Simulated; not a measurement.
**WS2: pressure series**

Consider WS2 in the 2H-MoS2 type structure (space group P6_3/mmc, No. 194; a = 3.115 Å, c = 11.773 Å; layered, stacked along the Cartesian z axis).

Cell and atoms are relaxed at each pressure.

Levels (PAW): PBEsol-D3(BJ) (420 eV, no spin-orbit coupling); r2SCAN (500 eV, spin-orbit coupling left out).

Band gaps by level, all at the geometries relaxed with PBEsol-D3(BJ):

| case | PBEsol-D3(BJ) | r2SCAN |
|---|---|---|
| base | 0.65 eV | 0.81 eV |
| pressure −2 GPa | 0.81 eV | 0.96 eV |
| pressure −1 GPa | 0.72 eV | 0.88 eV |
| pressure 1.8 GPa | 0.55 eV | 0.71 eV |
| pressure 9 GPa | 0.26 eV | 0.41 eV |
| pressure 18 GPa | zero | 0.11 eV |
| pressure 45 GPa | zero | zero |
| pressure 60 GPa | zero | zero |

Single points use the geometry relaxed with PBEsol-D3(BJ). The mesh was chosen for an insulator and is coarse for the gapless case. Spin-orbit coupling, missing from the scalar runs, can matter with W. Load acts through the strain it causes; cell and atoms are relaxed under it. Stability against distortions was not tested. Competing high-pressure phases were not computed. The final runs are not spin-polarised. A zero or small gap of WS2 under pressure 9 GPa, WS2 under pressure 18 GPa and WS2 under pressure 45 GPa can be the functional's error rather than a property of the material.
